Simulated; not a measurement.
O on the unreconstructed (001) (indexed on the two-atom tetragonal cell) surface of TiAl (top plane Al), one in a 1x1 cell, started at the site 'bridge Al-Al (span 2.8 Å)'

These are PBE (plane waves to 420 eV, PAW) values and carry that method's errors.

Set-up: 6 atoms, 7.9 Å thick at the start under the adsorbate (thin: gaps and levels are the slab's own); mesh 10x10x1; 0.1 eV smearing; dipole correction on; 2 atoms held, the rest relaxed; symmetry of the start imposed; no spin, no spin-orbit, no U, no dispersion correction.

```yaml
adsorption energy against ½ O2(g): -3.34 eV
work_function_of_the_top_face: 7.51 eV
change_of_the_work_function: 3.38 eV
shift_of_the_top_vacuum_level_against_the_same_slab_when_clean: 3.32 eV
energy_released_by_relaxation: 1.09 eV
height_of_the_binding_atom_over_the_top_host_atoms: 0.918 Å
nearest_host_atoms_of_the_binding_atom: Al at 1.68 Å, Ti at 3.44 Å, Al at 5.32 Å
host_atoms_bonded_to_the_adsorbate_at_the_end: Al
largest_move_of_a_host_atom: 0.24 Å
cost: very roughly 90 core-seconds
```

Negative values mean binding.
